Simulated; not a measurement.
```yaml
crystal:
  lattice:
    - [2.94278, 0.00000, 0.00000]
    - [0.00000, 2.94278, 0.00000]
    - [0.00000, 0.00000, 26.99049]
  atoms:
    - { symbol: Sc, position: [0.00000, 0.00000, 0.00151] }
    - { symbol: N, position: [0.50000, 0.50000, 0.99803] }
    - { symbol: Sc, position: [0.50000, 0.50000, 0.08898] }
    - { symbol: N, position: [0.00000, 0.00000, 0.08656] }
    - { symbol: Sc, position: [0.00000, 0.00000, 0.17562] }
    - { symbol: N, position: [0.50000, 0.50000, 0.17472] }
    - { symbol: Sc, position: [0.50000, 0.50000, 0.26212] }
    - { symbol: N, position: [0.00000, 0.00000, 0.26301] }
    - { symbol: Sc, position: [0.00000, 0.00000, 0.34876] }
    - { symbol: N, position: [0.50000, 0.50000, 0.35117] }
    - { symbol: Sc, position: [0.50000, 0.50000, 0.43622] }
    - { symbol: N, position: [0.00000, 0.00000, 0.43970] }
    - { symbol: Ti, position: [0.00000, 0.00000, 0.52011] }
    - { symbol: N, position: [0.50000, 0.50000, 0.52048] }
    - { symbol: Ti, position: [0.50000, 0.50000, 0.59982] }
    - { symbol: N, position: [0.00000, 0.00000, 0.59953] }
    - { symbol: Ti, position: [0.00000, 0.00000, 0.67888] }
    - { symbol: N, position: [0.50000, 0.50000, 0.67937] }
    - { symbol: Ti, position: [0.50000, 0.50000, 0.75885] }
    - { symbol: N, position: [0.00000, 0.00000, 0.75837] }
    - { symbol: Ti, position: [0.00000, 0.00000, 0.83791] }
    - { symbol: N, position: [0.50000, 0.50000, 0.83820] }
    - { symbol: Ti, position: [0.50000, 0.50000, 0.91762] }
    - { symbol: N, position: [0.00000, 0.00000, 0.91725] }
```

Level of theory: PBE (plane waves to 420 eV, PAW). Scalar-relativistic, without spin–orbit coupling; the runs are not spin-polarised. Its k-point mesh 13×13×2, Fermi–Dirac width 0.05 eV.

Task: This cell holds two materials in layers. Name them, and give its main results.

Result: A (001) superlattice of 6 layers of ScN and 6 of TiN (both in the rock salt type), in-plane lattice that of TiN strained by -2 %; the cell holds Sc6N12Ti6.
The strain of bulk TiN held on this lattice, in plane and along the normal is -2.01 %, then +0.95 % and the band offsets is not given, since the middle of a layer isn't like its bulk (the averaged potential bends, or planes rumple or pair).
